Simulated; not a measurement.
Ru_Si in alpha quartz (start: the Si site; 72-site cell, 2×2×2 Γ-centred sampling). Computed with PBE, PAW (plane waves to 420 eV). Total energies of the localised charge states, counted from that of charge +1, and their image corrections (point charge with alignment); the host's valence-band maximum lies at 1.990 eV on the cells' energy zero and its gap is 5.68 eV.

```tsv
charge	moment (μB)	E − E(first) (eV)	correction (eV)
+1	1.0	0.000	0.589
0	0.0	4.211	0.000
−1	1.0	9.843	0.204
```

Problem. Derive the transition levels above the valence-band maximum and say which of them are thermodynamic.

Solution. A level is the Fermi energy at which two charges have equal formation energy: ε(q/q′) = [E(q′) + corr(q′) − E(q) − corr(q)] / (q − q′) − E_VBM.
ε(+1/0) = [(4.211 + 0.000) − (0.000 + 0.589)] / 1 − 1.990 = 1.63 eV
ε(0/−1) = [(9.843 + 0.204) − (4.211 + 0.000)] / 1 − 1.990 = 3.85 eV
Thermodynamic levels at least 0.1 eV inside the gap: (+1/0) at 1.63 eV; (0/−1) at 3.85 eV. They hold to tenths of an eV in this cell. Charges with a result: +1, 0, −1. Others weren't obtained, and one of them could lie lower, also by skipping a charge. Flagged in the runs: a host whose relaxation on this sampling wasn't shown to rest, a strain field that reaches the edge of the cell.
